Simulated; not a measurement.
zinc blende AlP, (001) cell, strained to GaAs (held in plane at the lattice of GaAs): strain +4.35 and +4.35 % in plane, -4.48 % along the normal after relaxing.

```
CELL_PARAMETERS angstrom
      4.06417     0.00000     0.00000
      0.00000     4.06417     0.00000
      0.00000     0.00000     5.26134
ATOMIC_POSITIONS crystal
  Al 0.00000 0.00000 0.00000
  P  0.50000 0.00000 0.25000
  Al 0.50000 0.50000 0.50000
  P  0.00000 0.50000 0.75000
```

Values marked by level come from PBE (plane waves to 420 eV, PAW); PBE with spin-orbit coupling (plane waves to 420 eV, PAW); HSE06 (plane waves to 420 eV, PAW); HSE06 with spin-orbit coupling (plane waves to 420 eV, PAW). Geometries and values that name no level are of the first. Values not marked SOC have no spin–orbit coupling; PBE gaps are too small against experiment. Its k-point mesh 8×8×6, Fermi–Dirac width 0.01 eV. HSE06 ran on meshes of its own (5×5×4, 4×4×3); its edges and gaps are taken over the mesh and over extra points off it, mostly where PBE has its edges.

All levels ran on one geometry.

| level | mesh | gap (eV) | valence edge over the mean potential (eV) | conduction edge (eV) |
|---|---|---|---|---|
| PBE | 8×8×6 | 1.21 | 2.63 | 3.85 |
| HSE06 | 5×5×4 | ___ | ___ | ___ |
| PBE+SOC | 8×8×6 | 1.21 | 2.64 | 3.85 |
| HSE06+SOC | 4×4×3 | ___ | ___ | ___ |

Task: What belongs in the gaps?

Result: 
- HSE06, gap (eV): 1.87
- HSE06, valence edge over the mean potential (eV): 2.18
- HSE06, conduction edge (eV): 4.05
- HSE06+SOC, gap (eV): 1.87
- HSE06+SOC, valence edge over the mean potential (eV): 2.19
- HSE06+SOC, conduction edge (eV): 4.05
